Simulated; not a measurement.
Cost and result by functional for the surface energy of the (101) surface of rutile GeO2 in its 1x1 cell (cut with top plane 2 O, bottom plane 2 O), outermost plane spacing 0.75 Å in the ideal cut (in the relaxation 4 Ge–O bonds broke), in the program (plane waves, PAW). Single points on the PBE structure, on one kind of machine; costs are rough ratios of the slab run's core time (references not counted) to the cheapest single point. r2SCAN's cost holds its higher cutoff (500 against 420 eV). Differences are taken against HSE06 for comparison alone: no measured value is at hand, so the table doesn't rank accuracy. HSE06 ran on a coarser k-mesh, which lowers its cost; the mesh's effect on its surface energy was not tested.

Slab: 30 atoms, Ge10O20, 11.3 Å thick at the start; k 6x5x1, smearing 0.025 eV, dipole-corrected; all atoms relaxed; start symmetry kept, larger cells not searched; no spin, no spin-orbit, no U. These notes are the PBE run's.

| functional | relative cost | surface energy (J/m²) | less HSE06 (J/m²) |
|---|---|---|---|
| RPBE | 1 | 0.99 | -0.47 |
| LDA | 1 | 1.80 | 0.35 |
| PBEsol | 1 | 1.53 | 0.08 |
| r2SCAN | 2 | 1.64 | 0.19 |
| HSE06 | 10 | 1.45 | 0.00 |
| PBE (the relaxed run's value) | – | 1.26 | -0.19 |

The values span 0.82 J/m², while the single points' costs differ by a factor of roughly 10. Differences are of unrounded values.

The program is an electronic-structure code.
